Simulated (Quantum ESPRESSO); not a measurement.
Worked example: self-consistent single point of LiCd3 (P6_3/mmc, 8 atoms in the cell) in Quantum ESPRESSO.

Computed with PBEsol, GBRV 1.5 ultrasoft (PBESOL) pseudopotentials (plane waves; Quantum ESPRESSO).

The change in words: lattice scaled by 0.98. Reference geometry:
```
CELL_PARAMETERS angstrom
      6.11013     0.00000     0.00000
     -3.05506     5.29153     0.00000
      0.00000     0.00000     4.84924
ATOMIC_POSITIONS crystal
  Li 0.66667 0.33333 0.25000
  Li 0.33333 0.66667 0.75000
  Cd 0.83012 0.16988 0.75000
  Cd 0.16988 0.83012 0.25000
  Cd 0.66024 0.83012 0.25000
  Cd 0.33976 0.16988 0.75000
  Cd 0.83012 0.66024 0.75000
  Cd 0.16988 0.33976 0.25000
```

Reference input (self-consistent single point, DFT, PBEsol, plane waves, GBRV 1.5 ultrasoft (PBESOL) pseudopotentials): ecutwfc = 40 Ry; ecutrho = 200 Ry; occupations = smearing; smearing = fd; degauss = 0.0099958 Ry; potentials = {Li: li_pbesol_v1.4.uspp.F.UPF, Cd: cd_pbesol_v1.uspp.F.UPF}; K_POINTS = automatic 4 4 5 0 0 0; conv_thr = 1e-11 Ry; mixing_beta = 0.7. This run's input differs from it in these lines:

```diff
@@ -10,4 +10,4 @@
   ibrav = 4,
-  celldm(1) = 11.546472504,
-  celldm(3) = 0.79363940023,
+  celldm(1) = 11.315542196,
+  celldm(3) = 0.79363942701,
   nat = 8,
@@ -28,10 +28,10 @@
 ATOMIC_POSITIONS {angstrom}
-Li    3.055065058    1.763842633    1.212310000
-Li    0.000000000    3.527685267    3.636930000
-Cd    4.553146759    0.898924760    3.636930000
-Cd   -1.498081702    4.392603141    1.212310000
-Cd    1.498081702    4.392603141    1.212310000
-Cd    1.556983356    0.898924760    3.636930000
-Cd    3.055065058    3.493678381    3.636930000
-Cd    0.000000000    1.797849519    1.212310000
+Li    2.993963529    1.728565650    1.188063750
+Li    0.000000000    3.457131299    3.564191250
+Cd    4.462083486    0.880946198    3.564191250
+Cd   -1.468119956    4.304750751    1.188063750
+Cd    1.468119956    4.304750751    1.188063750
+Cd    1.525843573    0.880946198    3.564191250
+Cd    2.993963529    3.423804554    3.564191250
+Cd    0.000000000    1.761892395    1.188063750
 K_POINTS {automatic}
```

Output (repeated stretches shortened):

```
     Self-consistent Calculation

     iteration #  1     ecut=    40.00 Ry     beta= 0.70

     negative rho (up, down):  1.189E-01 0.000E+00

     total energy              =    -714.72685952 Ry
     estimated scf accuracy    <       2.32025217 Ry

     iteration #  2     ecut=    40.00 Ry     beta= 0.70

     negative rho (up, down):  1.265E-01 0.000E+00

     total energy              =    -715.56409161 Ry
     estimated scf accuracy    <       1.10357019 Ry

     iteration #  3     ecut=    40.00 Ry     beta= 0.70

     negative rho (up, down):  1.276E-01 0.000E+00

     total energy              =    -715.75811583 Ry
     estimated scf accuracy    <       0.02295341 Ry

   [... 10 blocks of this kind left out ...]

     iteration # 14     ecut=    40.00 Ry     beta= 0.70

     negative rho (up, down):  1.292E-01 0.000E+00

     total energy              =    -715.76654434 Ry
     estimated scf accuracy    <          4.1E-11 Ry

     iteration # 15     ecut=    40.00 Ry     beta= 0.70

     negative rho (up, down):  1.292E-01 0.000E+00
     End of self-consistent calculation

     the Fermi energy is    10.5890 ev

!    total energy              =    -715.76654434 Ry
     estimated scf accuracy    <          6.7E-12 Ry
     smearing contrib. (-TS)   =      -0.01405773 Ry
     internal energy E=F+TS    =    -715.75248661 Ry

     convergence has been achieved in  15 iterations

     negative rho (up, down):  1.292E-01 0.000E+00

     Forces acting on atoms (cartesian axes, Ry/au):

     atom    1 type  1   force =     0.00000000    0.00000000   -0.00000000
     atom    2 type  1   force =    -0.00000000    0.00000000    0.00000000
     atom    3 type  2   force =    -0.00071387    0.00041215    0.00000000
     atom    4 type  2   force =     0.00071387   -0.00041215   -0.00000000
     atom    5 type  2   force =    -0.00071387   -0.00041215    0.00000000
   [... lines left out ...]
     Total force =     0.002019     Total SCF correction =     0.000023
   [... lines left out ...]

     negative rho (up, down):  1.292E-01 0.000E+00
          total   stress  (Ry/bohr**3)                   (kbar)     P=       14.80
   0.00010968   0.00000000   0.00000000           16.13        0.00        0.00
   0.00000000   0.00010968   0.00000000            0.00       16.13        0.00
   0.00000000   0.00000000   0.00008252            0.00        0.00       12.14

   JOB DONE.
```

The run converged in 15 iterations. Against the reference run the free energy goes up by 1.3 meV/atom, the pressure goes from -1.74 to 1.48 GPa and the largest force goes from 0.004 to 0.021 eV/Å. The sign of the energy change isn't settled: the two pressures nearly cancel over the compression and would give a slight drop instead. At a fixed cutoff of 40 Ry the smaller cell has fewer plane waves, which can shift so small a difference.

The starting cell comes from a database of computed structures (which also holds hypothetical and non-ambient phases and stackings), without a prior relaxation at this level. For this run, on top of that: lattice scaled by 0.98.

Cost on one core of a shared machine: roughly 60 s.
